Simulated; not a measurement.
**MoSi$_{2}$: finite-temperature simulation (300 K)**

System: MoSi2 (C11b type), cell Si36Mo18, begun in the crystal structure [in the run: it stayed crystalline; mean temperature 302 K (target 300 K); density 6.16 g/cm³].

Level of theory: PBE (plane waves, PAW).

| Property | Value |
|---|---|
| number of atoms | 54 |
| time step | 2.0 fs; target pressure 0 GPa |
| sampled time | 8.9 ps (NVE); in preparation the cell's angles were held |
| plane-wave cutoff | 420 eV |
| k-points | 2x2x2 mesh shifted by half a step |
| Fermi-Dirac width | 0.086 eV |
| spin | not polarised; no spin-orbit coupling |

| Quantity | Value |
|---|---|
| mean temperature | 302 K |
| mean pressure | 0.08 GPa |
| volume per atom | 13.7 Å³ |
| density | 6.16 g/cm³ |
| first peak of g(Mo-Mo) | 3.22 Å, height 8.9 |
| first peak of g(Mo-Si) | 2.62 Å, height 15.0 |
| first minimum of g(Mo-Si) | near 3.3 Å (within a stretch where g is nil) |
| first peak of g(Si-Si) | 2.63 Å, height 6.2 |
| first minimum of g(Si-Si) | near 2.9 Å |
| coordination of Mo (bonds up to Mo-Si 3.34 Å) | 10.00 (10-fold 100 %) |
| coordination of Si (bonds up to Mo-Si 3.34, Si-Si 2.94 Å) | 10.00 (10-fold 100 %) |
| Mo-Si-Si angle | mean 98°, spread 44°, most frequent near 62° |
| Si-Si-Si angle | mean 102°, spread 22°, most frequent near 118° |
| Mo-Si-Mo angle | mean 102°, spread 22°, most frequent near 118° |
| Si-Mo-Si angle | mean 100°, spread 36°, most frequent near 62° |
| state | no diffusion is seen within 8.9 ps, and the crystal keeps its order |
| mean vibrational (phonon) frequency | 8.5 THz |
| list of vibrational (phonon) peaks (above a quarter of the tallest; of peaks within two resolution widths the taller alone) | 5.4, 6.8, 8.0, 10.4 THz (resolution 0.5 THz) |

Preparation at the same level, by Langevin dynamics: warm 0.08 ps from 600 K down to 300 K; settle 2.28 ps at 300 K, volume free; hold 0.38 ps at 300 K. A crystal that survives a few picoseconds in a small periodic cell needn't be the stable phase at this temperature. On the run's last frame a denser k-mesh moved the forces by 0.044 eV/Å rms, the static pressure by 0.13 GPa and the free energy by 3 meV/atom, which is about how far such values are converged. Warnings of the run: stress scf threshold loose, symmetry auto disabled.

The cell is small and the run short, so the averages carry size and sampling errors.
